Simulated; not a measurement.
**F on the 1x1 (0001) surface of Ti3Al (cut with top plane Al + 3 Ti), one in a 1x1 cell, started at the site 'bridge Ti-Ti (span 3.0 Å)'**

Host crystal: Ti3Al, a metal or without a clear band gap (PBE).

These are r2SCAN, at the PBE geometry (plane waves to 500 eV, PAW) values and carry that method's errors.

Model: 17-atom slab, 7.1 Å thick at the start under the adsorbate (thin: gaps and levels are the slab's own), 6x6x1 mesh, Fermi-Dirac 0.1 eV, dipole correction, single point; on the structure that PBE left under its start's symmetry; no spin, no spin-orbit, no U, no dispersion correction. At the end it is bonded to 3 Ti. In PBE it is, or lies within 0.03 eV of, the lowest of the starts that converged; the order may differ at this level.

```json
{
  "adsorption energy against ½ F2(g) at the same level": "-6.01 eV",
  "work_function_of_the_top_face": "4.15 eV",
  "change_of_the_work_function": "-0.21 eV",
  "change_of_the_step_from_the_bottom_to_the_top_vacuum_level_against_the_clean_slab": "-0.21 eV",
  "height of the binding atom over the mean of the host atoms within 0.3 Å of the top one": "1.221 Å",
  "nearest_host_atoms_of_the_binding_atom": "Ti at 2.11 Å, Ti at 2.11 Å, Ti at 2.11 Å",
  "caution": "the clean host was not checked against rearrangement in a larger or rattled cell",
  "note": "in the relaxation the adsorbate left its starting site by 0.8 Å",
  "cost": "about 4 core-minutes (a rough figure)"
}
```

A negative adsorption energy means that the adsorbate is more stable on the surface than in its reference.
